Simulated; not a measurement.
We consider L1₀ (CuAu-type) FePd, described by PBEsol-D3(BJ) (PAW).

Settings: plane-wave cutoff 520 eV, 20×20×16 k mesh (along the axes of the cell as run), Fermi–Dirac smearing 0.05 eV, spin-polarised with parallel moments, scalar-relativistic PAW data made under PBE.

Computed at the level's own relaxed cell.

### Question
Give the computed bulk modulus, equilibrium lattice constant a (two-atom tetragonal cell), magnetic moment (largest site, within a sphere) and equilibrium volume per atom.

### Answer

bulk modulus: 215 GPa
equilibrium lattice constant a (two-atom tetragonal cell): 2.640 Å
magnetic moment (largest site, within a sphere): 2.88 μB
equilibrium volume per atom: 12.82 Å³/atom

The run finds no gap.

Note: the bulk modulus comes from volumes at which shape and atoms were relaxed.

Moments are spin moments.

Static lattice: no zero-point or thermal effects.

Computing time: roughly 12 core-minutes.
